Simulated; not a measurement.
monolayer 1T PbI2 under biaxial strain, atoms relaxed at each strain; no spin-orbit coupling. Depth of the conduction edge below the vacuum level, read on the runs' k-meshes; the valley that forms the edge may change with strain.

Level of theory: PBE (plane waves to 420 eV, PAW).

```csv
run,strain (%),conduction edge below vacuum (eV)
-4 %,-4,3.58
-2 %,-2,?
+0 %,0,3.94
+2 %,2,4.09
+4 %,4,4.21
+6 %,6,4.33
```

Fit a straight line y = a·x + b by least squares to the 5 complete rows (x: strain (%); y: conduction edge below vacuum (eV)).

the means are x̄ = 1.60 and ȳ = 4.0300; Σ(x − x̄)² = 59.200 and Σ(x − x̄)(y − ȳ) = 4.4400, so a = 0.075 and b = ȳ − a·x̄ = 3.910. The largest residual is 0.030. The edge moves by -0.075 eV on the absolute scale for each 1 % of biaxial strain.

What does the line predict for the withheld row, -2 %, and what did the calculation give?

the line gives 3.76; the calculation gave 3.77, a miss of 0.01, of the size of the fitted rows' scatter and rounding.
